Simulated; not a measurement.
CsCl-type ScRu

These are r²SCAN+rVV10 (PAW) values and carry that method's errors.

Run with plane-wave cutoff 560 eV, 18×18×18 k mesh, Fermi–Dirac smearing 0.05 eV, no spin polarisation, scalar-relativistic PAW data made under PBE.

Cell (relaxed at this level):

```yaml
crystal:
  lattice:
    - [3.18412, 0.00000, 0.00000]
    - [0.00000, 3.18412, 0.00000]
    - [0.00000, 0.00000, 3.18412]
  atoms:
    - { symbol: Sc, position: [0.50000, 0.50000, 0.50000] }
    - { symbol: Ru, position: [0.00000, 0.00000, 0.00000] }
```

| Property | Result |
|---|---|
| band gap | none |

Spin–orbit coupling is not included.

The result took about 80 core-seconds (a rough figure).
